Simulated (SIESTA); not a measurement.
SIESTA on TiSi2 (C2, 6 atoms in the cell)

A self-consistent loop that failed, and attempts to fix it. Method: DFT, GGA PBE, numerical atomic orbitals DZP, PseudoDojo PBE standard norm-conserving potentials (rewritten from UPF to PSML).

Input:

```
# files in the folder: Ti.psml Si.psml (PseudoDojo PBE standard)
SystemName  TiSi2
SystemLabel siesta

NumberOfAtoms                6
NumberOfSpecies              2
%block ChemicalSpeciesLabel
  1 22 Ti
  2 14 Si
%endblock ChemicalSpeciesLabel
LatticeConstant              1.0 Bohr
%block LatticeVectors
     0.000000000    7.804319451    8.079881204
     4.529066919    0.000000000    8.079881204
     4.529066919    7.804319451    0.000000000
%endblock LatticeVectors
AtomicCoordinatesFormat      Bohr
%block AtomicCoordinatesAndAtomicSpecies
     4.529066919    7.804319451    8.174367335  1
     6.793600378   11.706479176   12.119821806  1
     4.529066919   13.071142475    8.079881204  2
     4.529066919    2.537496426    8.079881204  2
     2.264533459    6.439656152    4.039940602  2
     2.264533459    1.364663299    4.039940602  2
%endblock AtomicCoordinatesAndAtomicSpecies

XC.functional                GGA
XC.authors                   PBE
PAO.BasisSize                DZP
PAO.EnergyShift              0.01 Ry
MeshCutoff                   400 Ry
%block kgrid.MonkhorstPack
    4   0   0  0.0
    0   4   0  0.0
    0   0   4  0.0
%endblock kgrid.MonkhorstPack
OccupationFunction           MP
OccupationMPOrder            0
ElectronicTemperature        0.1 eV

MaxSCFIterations             150
SCF.Mixer.Method             Broyden
SCF.Mixer.Weight             0.25
SCF.Mixer.History            6
SCF.DM.Tolerance             1.0E-05
Diag.ParallelOverK           true
WriteForces                  true
```

Log, with long lists cut:

```
        iscf     Eharris(eV)        E_KS(eV)     FreeEng(eV)     dDmax    Ef(eV) dHmax(eV)
   scf:    1    -3655.673250    -3689.117733    -3689.123310  1.724711 -4.718287  7.889318
   scf:    2    -3692.228442    -3692.156617    -3692.163843  0.164351 -5.359598  0.588043
   scf:    3    -3692.402515    -3692.313402    -3692.320833  0.041494 -5.319971  0.704329
   scf:    4    -3692.424924    -3692.382103    -3692.390051  0.045595 -5.414075  0.185414
   scf:    5    -3692.385106    -3692.384565    -3692.392526  0.006049 -5.411189  0.062500
   [... 141 lines left out ...]
   scf:  147    -3692.386129    -3692.386129    -3692.394167  0.000020 -5.416841  0.000548
   scf:  148    -3692.386129    -3692.386129    -3692.394167  0.000020 -5.416841  0.000549
   scf:  149    -3692.386129    -3692.386129    -3692.394167  0.000020 -5.416841  0.000547
   scf:  150    -3692.386129    -3692.386129    -3692.394167  0.000020 -5.416841  0.000544
SCF_NOT_CONV: SCF did not converge in maximum number of steps (required).
SCF_NOT_CONV: SCF did not converge in maximum number of steps (required).
Geom step, scf iteration, dDmax, dHmax:    0   150      0.000020     0.000040
Geom step, scf iteration, dDmax, dHmax:    0   150      0.000020     0.000040

ABNORMAL_TERMINATION
ABNORMAL_TERMINATION
Stopping Program from Node:    0
Stopping Program from Node:    0
```

Task: Which changes of the SCF settings fix it?

Result: Several could match. Of those tried, any one of these three on its own gave convergence: SCF.Mixer.History: 6 → 10, or SCF.Mixer.Weight: 0.25 → 0.5, or SCF.Mixer.Weight: 0.25 → 0.05. MaxSCFIterations was also raised from 150 to 300 in these runs, but they converged in 14, 11 and 21 iterations, so the higher limit was not needed.

```json
[
 {"change": "MaxSCFIterations: 150 → 300; SCF.Mixer.History: 6 → 1", "ending": "not converged", "iterations": "300", "energy (eV/atom)": "–", "net moment (μB/atom)": "–"},
 {"change": "MaxSCFIterations: 150 → 300; SCF.Mixer.History: 6 → 10", "ending": "converged", "iterations": "14", "energy (eV/atom)": "-615.3990", "net moment (μB/atom)": "–"},
 {"change": "MaxSCFIterations: 150 → 300; SCF.Mixer.Weight: 0.25 → 0.5", "ending": "converged", "iterations": "11", "energy (eV/atom)": "-615.3990", "net moment (μB/atom)": "–"},
 {"change": "MaxSCFIterations: 150 → 300; SCF.Mixer.Weight: 0.25 → 0.05", "ending": "converged", "iterations": "21", "energy (eV/atom)": "-615.3990", "net moment (μB/atom)": "–"},
 {"change": "OccupationFunction: MP → FD; OccupationMPOrder: 0 → default; ElectronicTemperature: 0.1 eV → 0.2 eV", "ending": "not converged", "iterations": "150", "energy (eV/atom)": "–", "net moment (μB/atom)": "–"}
]
```

The starting cell comes from a database of computed structures (which also holds hypothetical and non-ambient phases and stackings), without a prior relaxation at this level. Its lattice was rescaled by up to half a per cent. One atom was moved a little off its site on purpose.
